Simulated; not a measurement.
Structure of amorphous IGZO (In6Ga12Zn9O35) (periodic cell):

```
CELL_PARAMETERS angstrom
      9.15959     0.00000     0.00000
      0.00000     9.15959     0.00000
      0.00000     0.00000     9.15959
ATOMIC_POSITIONS crystal
  In 0.45015 0.87558 0.77189
  In 0.67077 0.48058 0.42700
  In 0.30447 0.58766 0.42701
  In 0.76606 0.63830 0.78617
  In 0.07438 0.29061 0.30715
  In 0.24598 0.19115 0.69281
  Ga 0.80249 0.95477 0.70504
  Ga 0.13604 0.53899 0.78298
  Ga 0.02683 0.94328 0.27369
  Ga 0.95987 0.61651 0.12629
  Ga 0.62340 0.49438 0.05641
  Ga 0.94982 0.63946 0.46552
  Ga 0.47141 0.48601 0.73505
  Ga 0.90636 0.30893 0.62493
  Ga 0.33752 0.96957 0.39744
  Ga 0.58401 0.14980 0.56278
  Ga 0.96974 0.21283 0.92387
  Ga 0.25838 0.10798 0.04314
  Zn 0.78197 0.92317 0.04396
  Zn 0.47564 0.80573 0.13497
  Zn 0.59657 0.20241 0.91912
  Zn 0.73309 0.15904 0.23047
  Zn 0.12417 0.83247 0.62755
  Zn 0.64858 0.84900 0.38757
  Zn 0.16783 0.80863 0.96956
  Zn 0.44293 0.28314 0.25930
  Zn 0.28284 0.44880 0.05489
  O  0.92035 0.10657 0.31311
  O  0.98138 0.83444 0.10165
  O  0.07581 0.80095 0.40679
  O  0.08876 0.25954 0.53676
  O  0.97563 0.50609 0.29567
  O  0.45580 0.60031 0.07834
  O  0.46503 0.44494 0.53078
  O  0.62268 0.41741 0.86034
  O  0.64487 0.36883 0.21989
  O  0.23737 0.73436 0.78210
  O  0.54493 0.67251 0.71021
  O  0.73563 0.26547 0.49993
  O  0.12022 0.58980 0.00035
  O  0.12591 0.57535 0.57210
  O  0.21326 0.03562 0.24613
  O  0.29666 0.40818 0.80368
  O  0.10549 0.26469 0.07900
  O  0.46036 0.13244 0.40316
  O  0.69204 0.87325 0.85972
  O  0.35580 0.91907 0.99414
  O  0.27687 0.41710 0.27726
  O  0.63656 0.94847 0.19850
  O  0.78917 0.60765 0.01798
  O  0.41772 0.78415 0.35651
  O  0.64764 0.95418 0.57057
  O  0.76608 0.68116 0.36464
  O  0.83370 0.51214 0.59629
  O  0.87009 0.13832 0.73967
  O  0.28506 0.97176 0.59579
  O  0.78817 0.15346 0.01564
  O  0.13738 0.08250 0.87095
  O  0.98535 0.38969 0.80726
  O  0.48260 0.13823 0.74275
  O  0.91746 0.79080 0.67316
  O  0.41653 0.23766 0.04919
```

Method: PBE, scalar-relativistic without spin-orbit coupling (plane waves to 420 eV, PAW). Neutral PBE cell, relaxed on the zone centre alone, with pressure and energy then taken on a 2×2×2 Γ-centred mesh; Fermi-Dirac width 0.02 eV; no spin polarisation. The usual formal charges leave 2 electrons over, so the level spacing at the Fermi energy parts defect or band states and needn't be the band gap.

A CHGNet melt-quench gave the starting glass, which DFT then relaxed. O atoms were pushed apart under 1.9 Å during the dynamics, to hinder bonds among them. The hot cell started wider than the set density and was brought back towards it in steps. It is the lowest in DFT energy of 4 quenches. It is a model cell: composition and starting density were chosen by hand, and all elements were melted together. No dispersion term was used. Its density started from a set value of 5.78 and ended at 5.78 g/cm³. Cooling (nominally 260 K/ps over its main leg) ran many orders faster than in experiment, which tends to leave more defects and strain. Values belong to this one cell and scatter from quench to quench. The volume was held where the preparation left it.

### Question
Give the pressure, the energy against reference phases and the spacing of the highest filled and lowest empty levels.

### Answer

- Pressure on a 2×2×2 Γ-centred mesh = 2.67 GPa
- Largest force and stress component on that mesh (the relaxation ran on the zone centre alone) = 0.17 eV/Å and 3.9 GPa
- Energy relative to spinel ZnGa2O4 + bixbyite In2O3 + wurtzite ZnO + tetragonal indium (lowest mix at this level among the phases computed, not always the ambient ones) = 0.161 eV/atom
- Level spacing at the Fermi energy on a 2×2×2 Γ-centred mesh (PBE) = within the smearing (under twice its width)

### Question
At PBE and the zone centre, how localised are the states just below and above the Fermi level (participation number: the atoms over which a state spreads)?

### Answer
The highest filled state is spread over 55.3 atoms' worth, largest on In3, with weights by element (charge in smoothed Voronoi cells) O 0.49, In 0.18, Ga 0.18. The lowest empty state is spread over 14.2 atoms' worth, largest on In3, with weights by element (charge in smoothed Voronoi cells) O 0.55, In 0.35, Zn 0.05.

The spare electrons fill defect levels or the bottom of the conduction band, and on the 2×2×2 mesh the levels at the Fermi energy are partly filled.

Bonds are counted up to In-In 3.12 Å, In-Ga 2.90 Å, In-Zn 2.90 Å, In-O 2.84 Å, Ga-Ga 2.68 Å, Ga-Zn 2.68 Å, Ga-O 2.50 Å, Zn-Zn 2.68 Å, Zn-O 2.50 Å, O-O 1.58 Å. Two cations that share two anions don't count as bonded, nor two that share one unless they lie closer than In-In 3.04 Å, In-Ga 2.82 Å, In-Zn 2.82 Å, Ga-Ga 2.61 Å, Ga-Zn 2.61 Å, Zn-Zn 2.61 Å.
